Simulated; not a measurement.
# Element substitutions in hypothetical P6_3/mmc HgI2

Take HgI$_{2}$ in the 2H-MoS2 type structure (space group P6_3/mmc, No. 194; a = 4.0712 Å, c = 13.5592 Å; a hypothetical phase, not in the database extracts checked; layered, stacked along the Cartesian z axis) as the base.

Each row replaces one element on all its sites; cell and atoms are relaxed.

Method: PBEsol-D3(BJ) (PAW, no SOC), earlier PAW set.

```tsv
variant	lattice parameter a	band gap	c/a ratio
base	7.693 bohr	zero	3.331
I → Br	7.219 bohr	0.92 eV	3.341
I → Pb	6.474 bohr	zero	?
I → F	6.385 bohr	0.47 eV	?
```

Problem. Some entries are withheld; estimate them.

Solution. 
- I → Pb, c/a ratio: 4.564
- I → F, c/a ratio: 2.639

With Hg and I present, leaving out spin-orbit coupling can change the band edges. No phonon test of stability was made. As relaxed here, HgBr2, HgPb2 and HgF2 are hypothetical phases, not in the database extracts checked. All final runs are without spin polarisation. HgPb2 and HgF2 changed shape or symmetry markedly on relaxing and may have left the parent's structure type. The zero or small gap of HgI2 can change with the level of theory.
